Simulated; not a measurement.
Response to strain in Mo

Start from Mo in the bcc (W type) structure (space group Im-3m, No. 229; a = 3.161 Å; relaxed with 0.1 eV smearing). Axes: x, y, z lie along the cube axes.

Strains are applied to the cell and any free atomic positions relax; under biaxial strain the out-of-plane vector relaxes too.

The values are results of PBE, no spin-orbit coupling, not measurements.

Candidates:
(a) biaxial strain −2.00 %, plane normal [001], relaxed out of plane
(b) biaxial strain −1.00 %, plane normal [001], relaxed out of plane
(c) biaxial strain +0.50 %, plane normal [001], relaxed out of plane
(d) biaxial strain −3.00 %, plane normal [001], relaxed out of plane

Notes on the quantities. energy relative to the base: free energy F.

Problem. Order them by energy relative to the base, lowest first.

Solution. (c) biaxial strain +0.50 %, plane normal [001], relaxed out of plane (+1.2 meV/atom), (b) biaxial strain −1.00 %, plane normal [001], relaxed out of plane (+5.1 meV/atom), (a) biaxial strain −2.00 %, plane normal [001], relaxed out of plane (+21 meV/atom), (d) biaxial strain −3.00 %, plane normal [001], relaxed out of plane (+47 meV/atom)

Whether these cells are dynamically stable was not tested. All final runs are without spin polarisation.
